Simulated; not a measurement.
Consider BN in the h-BN type structure (space group P6_3/mmc, No. 194; a = 2.500 Å, c = 6.412 Å).

The change: a hydrostatic pressure of 18 GPa.

Levels (PAW): PBEsol-D3(BJ) (420 eV, no spin-orbit coupling); r2SCAN (500 eV, no spin-orbit coupling); HSE06 (420 eV, without spin-orbit coupling); PBEsol+SOC (420 eV, with spin-orbit coupling).

One geometry, relaxed with PBEsol-D3(BJ), under each level:

Notes on the quantities. electron mass: principal values.

| level | band gap | lowest conduction level above the VBM at special points | electron mass |
|---|---|---|---|
| PBEsol-D3(BJ) | 3.80 eV | M 4.04 eV; H 4.26 eV; L 4.38 eV; K 5.67 eV | 0.49, 0.85, 1.6 mₑ |
| r2SCAN | 4.54 eV | M 4.77 eV; H 5.05 eV; L 5.12 eV; K 6.44 eV | 0.45, 0.89, 1.5 mₑ |
| HSE06 | ? | ? | – |
| PBEsol+SOC | 3.80 eV | M 4.04 eV; H 4.26 eV; L 4.38 eV; K 5.67 eV | 0.49, 0.85, 1.6 mₑ |

Question: Give the withheld HSE06 results.

Answer: 
- HSE06, band gap: 5.22 eV
- HSE06, lowest conduction level above the VBM at special points: M 5.49 eV; H 5.77 eV; L 5.85 eV (K was not sampled at this level)

Higher levels are single points at the geometry relaxed with the first level. HSE06 gaps are upper bounds (no full band path). The spin-orbit shifts are approximate. Masses are band curvatures over ±0.01 Å⁻¹ around the edge. Relaxations can't break the symmetry they start with, and stability was not tested. So far from ambient conditions the real material may have changed phase.
